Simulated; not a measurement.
Band offsets of CdTe less MgTe at a (001) junction, both in the zinc blende type (MgTe held in this type, which need not be the stable form) on the lattice of InSb, plain interfaces, from a 6/6 superlattice relaxed at PBE. Every level ran on that geometry; hybrids on coarser meshes.

Levels used, each named beside its values: PBE (plane waves to 420 eV, PAW); HSE06 (plane waves to 420 eV, PAW). Geometries and values that name no level are of the first. Scalar-relativistic, without spin–orbit coupling; with elements this heavy it can move edges by tenths of an eV. Its k-point mesh 5×5×1, Fermi–Dirac width 0.01 eV. HSE06 ran on meshes of its own (4×4×3, 4×4×1); its edges and gaps are taken over the mesh and over extra points off it, mostly where PBE has its edges.

```json
[
 {"level": "PBE", "valence offset (eV)": "+0.49", "conduction offset (eV)": "-1.13", "alignment": "type I"},
 {"level": "HSE06 edges, PBE line-up", "valence offset (eV)": "?", "conduction offset (eV)": "?", "alignment": "?"},
 {"level": "HSE06", "valence offset (eV)": "?", "conduction offset (eV)": "?", "alignment": "–"}
]
```

### Question
What belongs in the gaps?

### Answer

- HSE06 edges, PBE line-up, valence offset (eV): +0.54
- HSE06 edges, PBE line-up, conduction offset (eV): -1.08
- HSE06 edges, PBE line-up, alignment: type I
- HSE06, valence offset (eV): +0.53
- HSE06, conduction offset (eV): -1.09

Against the last row, PBE's valence offset differs by -0.04 eV and its conduction offset by -0.04 eV (PBE less that row).
